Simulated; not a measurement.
Cost and result by functional for the adsorption energy of OH on monolayer 1H MoS2, one in a 3x3 cell, started at the site 'over Mo at depth 1.6 Å', in the program (plane waves, PAW). Single points on the PBE structure, on one kind of machine; costs are rough ratios of the slab run's core time (references not counted) to the cheapest single point. r2SCAN's cost holds its higher cutoff (500 against 420 eV). Differences are taken against r2SCAN for comparison alone: no measured value is at hand, so the table doesn't rank accuracy. The points keep PBE's geometry, so the relaxation of a polaron and the settling of charge on one site are left out.

Host crystal: monolayer 1H MoS2, with a band gap (PBE, scalar-relativistic without spin-orbit coupling).

Model: 29-atom slab, 2x2x1 mesh, Fermi-Dirac 0.01 eV, dipole correction, 1 atoms held, the rest relaxed; no symmetry held; spin-polarised, ending with about 1.0 μB a cell; orders that need a larger cell were not tried, no spin-orbit, no U, no dispersion correction. At the end it is bonded to S. In PBE it is, or lies within 0.03 eV of, the lowest of the starts that converged. These notes are the PBE run's. RPBE: The program's check for a lower electronic state was not made. r2SCAN: The program's check for a lower electronic state was not made. Adsorption energies are against H2O(g) − ½ H2(g). A negative adsorption energy means that the adsorbate is more stable on the surface than in its reference.

```
functional                     relative cost  adsorption energy (eV)  less r2SCAN (eV)
-----------------------------  -------------  ----------------------  ----------------
RPBE                                       1                    2.59              0.06
r2SCAN                                     2                    2.53              0.00
PBE (the relaxed run's value)              –                    2.48             -0.05
```

The values span 0.11 eV, while the single points' costs differ by a factor of roughly 2. Differences are of unrounded values.

The program is a first-principles code.
